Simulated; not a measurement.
## Cd: pressure series

Consider Cd in the hcp (Mg type) structure (space group P6_3/mmc, No. 194).

Space group P6₃/mmc (No. 194); a = b = 2.9620 Å, c = 5.7980 Å, α = β = 90.00°, γ = 120.00°

| atom | site | symmetry | x | y | z |
|---|---|---|---|---|---|
| Cd | 2d | -6m2 | 0.6667 | 0.3333 | 0.2500 |

Cell and atoms are relaxed at each pressure.

The values are results of r2SCAN, no SOC, not measurements. All use one k-mesh (18×18×8, smearing 0.05 eV). The axial ratio of hcp Cd is sensitive to the mesh, so the small rise in the shortest distance from 3 to 5 GPa may be an artefact of it.

```json
[
 {"change": "base", "shortest interatomic distance": "2.962 Å", "density": "8.47 g/cm³"},
 {"change": "pressure −2 GPa", "shortest interatomic distance": "2.985 Å", "density": "8.05 g/cm³"},
 {"change": "pressure −1 GPa", "shortest interatomic distance": "2.973 Å", "density": "8.28 g/cm³"},
 {"change": "pressure 0.3 GPa", "shortest interatomic distance": "2.959 Å", "density": "8.53 g/cm³"},
 {"change": "pressure 0.7 GPa", "shortest interatomic distance": "2.955 Å", "density": "8.60 g/cm³"},
 {"change": "pressure 1.5 GPa", "shortest interatomic distance": "2.947 Å", "density": "8.73 g/cm³"},
 {"change": "pressure 3 GPa", "shortest interatomic distance": "2.936 Å", "density": "8.96 g/cm³"},
 {"change": "pressure 5 GPa", "shortest interatomic distance": "2.939 Å", "density": "9.28 g/cm³"},
 {"change": "pressure 7.5 GPa", "shortest interatomic distance": "2.920 Å", "density": "9.55 g/cm³"},
 {"change": "pressure 10 GPa", "shortest interatomic distance": "[?]", "density": "[?]"}
]
```

**Question.** What belongs in the blanks?

**Answer.** 
- pressure 10 GPa, shortest interatomic distance: 2.903 Å
- pressure 10 GPa, density: 9.80 g/cm³

Load acts through the strain it causes; cell and atoms are relaxed under it. Stability against distortions was not tested. No other phases were tried under pressure. No dispersion term is included.
